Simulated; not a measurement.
Start of a relaxation of rock-salt TiN (1 1 0) on 3C silicon carbide (1 1 0) (film strained to the substrate, faces as cut), prepared with a machine-learned potential:

```yaml
crystal:
  lattice:
    - [3.09713, 0.00000, 0.00445]
    - [3.09713, 4.38000, -0.01929]
    - [-0.21042, 0.21461, 24.41370]
  atoms:
    - { symbol: C, position: [0.97247, 0.27735, 0.02542] }
    - { symbol: C, position: [0.95859, 0.79607, 0.09121] }
    - { symbol: C, position: [0.96823, 0.29540, 0.15412] }
    - { symbol: C, position: [0.97832, 0.79517, 0.21761] }
    - { symbol: C, position: [0.98837, 0.29429, 0.28098] }
    - { symbol: C, position: [0.99526, 0.79240, 0.34436] }
    - { symbol: C, position: [0.99385, 0.29071, 0.40774] }
    - { symbol: C, position: [0.98632, 0.78932, 0.47118] }
    - { symbol: C, position: [0.97570, 0.29030, 0.53402] }
    - { symbol: C, position: [0.98635, 0.77130, 0.59974] }
    - { symbol: Si, position: [0.20803, 0.04642, 0.09069] }
    - { symbol: Si, position: [0.21207, 0.53819, 0.03041] }
    - { symbol: Si, position: [0.22873, 0.04470, 0.21779] }
    - { symbol: Si, position: [0.21984, 0.54370, 0.15486] }
    - { symbol: Si, position: [0.24550, 0.04228, 0.34433] }
    - { symbol: Si, position: [0.23881, 0.54366, 0.28111] }
    - { symbol: Si, position: [0.23741, 0.03812, 0.47068] }
    - { symbol: Si, position: [0.24398, 0.54033, 0.40771] }
    - { symbol: Si, position: [0.22535, 0.03203, 0.59488] }
    - { symbol: Si, position: [0.22462, 0.54080, 0.53486] }
    - { symbol: N, position: [0.07145, 0.17439, 0.66350] }
    - { symbol: N, position: [0.08925, 0.65329, 0.72310] }
    - { symbol: N, position: [0.08809, 0.15649, 0.78242] }
    - { symbol: N, position: [0.08925, 0.65675, 0.84301] }
    - { symbol: N, position: [0.09277, 0.15521, 0.90224] }
    - { symbol: N, position: [0.07079, 0.67847, 0.96168] }
    - { symbol: Ti, position: [0.59030, 0.15228, 0.72271] }
    - { symbol: Ti, position: [0.60651, 0.63118, 0.66697] }
    - { symbol: Ti, position: [0.58820, 0.15769, 0.84180] }
    - { symbol: Ti, position: [0.58587, 0.65793, 0.78370] }
    - { symbol: Ti, position: [0.61444, 0.13615, 0.95848] }
    - { symbol: Ti, position: [0.59294, 0.65380, 0.90264] }
```

The numbers are results of PBE (plane waves to 420 eV, PAW), not measurements. No spin–orbit coupling; the runs are not spin-polarised. Its k-point mesh 12×7×1, Fermi–Dirac width 0.05 eV.

Held fixed: cell quantities a, b, gamma; free forces relaxed under 0.04 eV/Å.

Problem. What does it relax into, and how much energy is released?

Solution. The energy falls by 0.263 eV, and the end has space group Pmn2_1.

```yaml
crystal:
  lattice:
    - [3.09709, 0.00007, 0.01534]
    - [3.09712, 4.38002, -0.01568]
    - [-0.12482, 0.17497, 24.59468]
  atoms:
    - { symbol: C, position: [0.97843, 0.28204, 0.02928] }
    - { symbol: C, position: [0.97024, 0.79023, 0.09258] }
    - { symbol: C, position: [0.97437, 0.28610, 0.15537] }
    - { symbol: C, position: [0.97398, 0.78650, 0.21820] }
    - { symbol: C, position: [0.97422, 0.28628, 0.28125] }
    - { symbol: C, position: [0.97423, 0.78627, 0.34412] }
    - { symbol: C, position: [0.97402, 0.28649, 0.40717] }
    - { symbol: C, position: [0.97444, 0.78609, 0.47000] }
    - { symbol: C, position: [0.97031, 0.29021, 0.53279] }
    - { symbol: C, position: [0.97852, 0.78201, 0.59609] }
    - { symbol: Si, position: [0.22177, 0.03870, 0.09167] }
    - { symbol: Si, position: [0.22411, 0.53636, 0.03178] }
    - { symbol: Si, position: [0.22401, 0.03647, 0.21824] }
    - { symbol: Si, position: [0.22509, 0.53538, 0.15548] }
    - { symbol: Si, position: [0.22427, 0.03624, 0.34418] }
    - { symbol: Si, position: [0.22425, 0.53624, 0.28119] }
    - { symbol: Si, position: [0.22515, 0.03537, 0.46989] }
    - { symbol: Si, position: [0.22405, 0.53647, 0.40713] }
    - { symbol: Si, position: [0.22421, 0.03634, 0.59359] }
    - { symbol: Si, position: [0.22185, 0.53868, 0.53370] }
    - { symbol: N, position: [0.08373, 0.17665, 0.66225] }
    - { symbol: N, position: [0.10058, 0.65980, 0.72295] }
    - { symbol: N, position: [0.10032, 0.15987, 0.78231] }
    - { symbol: N, position: [0.10033, 0.65987, 0.84307] }
    - { symbol: N, position: [0.10063, 0.15981, 0.90242] }
    - { symbol: N, position: [0.08378, 0.67667, 0.96312] }
    - { symbol: Ti, position: [0.59571, 0.16458, 0.72276] }
    - { symbol: Ti, position: [0.61451, 0.64567, 0.66805] }
    - { symbol: Ti, position: [0.59808, 0.16224, 0.84373] }
    - { symbol: Ti, position: [0.59812, 0.66224, 0.78165] }
    - { symbol: Ti, position: [0.61468, 0.14569, 0.95733] }
    - { symbol: Ti, position: [0.59567, 0.66459, 0.90261] }
```
